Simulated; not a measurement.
MoN in the rock salt structure (space group Fm-3m, No. 225; a model cell, its experimental status unchecked)

```yaml
crystal:
  lattice:
    - [0.00000, 2.16786, 2.16786]
    - [2.16786, 0.00000, 2.16786]
    - [2.16786, 2.16786, 0.00000]
  atoms:
    - { symbol: N, position: [0.00000, 0.00000, 0.00000] }
    - { symbol: Mo, position: [0.50000, 0.50000, 0.50000] }
```

Method: PBE, without spin-orbit coupling. Γ-centred 18×18×18 mesh, Fermi–Dirac width 0.05 eV.

```yaml
volume_per_atom: 10.19 Å³
density: 8.96 g/cm³
band_gap: zero
total_energy: -2670.023 eV/atom (σ→0; compares only within this code and set-up)
```

Whether these cells are dynamically stable was not tested. All final runs are without spin polarisation. An odd electron count without spin: MoN.
